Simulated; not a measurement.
A structure of GaS on MoTe2 (MoTe2 trigonal-prismatic (1H); the planes next to the gap being Te below and S above; layers strained to one cell) off equilibrium:

```xyz
7
Lattice="3.5036 0.0000 0.0000 -1.7518 3.0342 0.0000 0.0000 0.0000 29.3600" Properties=species:S:1:pos:R:3 pbc="T T T"
Te     1.7518     1.0114     9.0000
Mo     0.0000     2.0228    10.8100
Te     1.7518     1.0114    12.6200
S      0.0000     0.0000    15.7200
Ga     1.7518     1.0114    16.8100
Ga     1.7518     1.0114    19.2700
S      0.0000     0.0000    20.3600
```

All values below come from PBE without a dispersion term (plane waves to 420 eV, PAW), so the van der Waals attraction between the layers is missing from the forces. Scalar-relativistic, without spin–orbit coupling; the runs are not spin-polarised. Its k-point mesh 9×9×1, Fermi–Dirac width 0.01 eV. A dipole correction is on.

What forces act on the atoms (eV/Å, in the order given)?


| atom | Fx | Fy | Fz |
|---|---|---|---|
| Te1 | 0.000 | 0.000 | -0.249 |
| Mo2 | 0.000 | 0.000 | -0.002 |
| Te3 | 0.000 | 0.000 | -0.032 |
| S4 | 0.000 | 0.000 | -0.325 |
| Ga5 | 0.000 | 0.000 | 0.528 |
| Ga6 | 0.000 | 0.000 | -0.434 |
| S7 | 0.000 | 0.000 | 0.514 |
